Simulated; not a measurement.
Start from TiS$_{3}$ (space group P2_1/m, No. 11; layered, stacked along the Cartesian z axis).

```
TiS3
1.0
    4.90313     0.00000     0.00000
    0.00000     3.37269     0.00000
   -1.08957     0.00000     8.61293
Ti S
2 6
Direct
  0.28422   0.75000   0.65514
  0.71578   0.25000   0.34486
  0.88173   0.75000   0.16879
  0.11827   0.25000   0.83121
  0.23791   0.25000   0.44836
  0.76209   0.75000   0.55164
  0.53539   0.25000   0.82513
  0.46461   0.75000   0.17487
```

Cartesian axes are those of the cell as printed.

It is then changed as follows: the cell is compressed by 2.02 % along x with no lateral relaxation, atoms relaxed at fixed cell.

Levels (PAW): PBE-D3(BJ) (420 eV, no spin-orbit coupling); HSE06 (420 eV, no SOC); PBE+SOC (420 eV, with spin-orbit coupling).

One geometry, relaxed with PBE-D3(BJ), under each level:

```csv
level,band gap,lowest conduction level above the VBM at special points
PBE-D3(BJ),0.16 eV,B 0.16 eV; Γ 0.30 eV; A 0.43 eV
HSE06,1.02 eV,B 1.02 eV; Γ 1.15 eV; A 1.27 eV
PBE+SOC,0.16 eV,B 0.16 eV; Γ 0.30 eV; A 0.43 eV; Y₂ 0.46 eV
```

Single points use the geometry relaxed with PBE-D3(BJ). HSE06 gaps are upper bounds (no full band path). Differences between runs with and without spin-orbit coupling are approximate. The cells carry an imposed strain or load. No phonon test of stability was made. The runs without spin-orbit coupling are not spin-polarised. The zero or small gap of TiS3 can change with the level of theory.
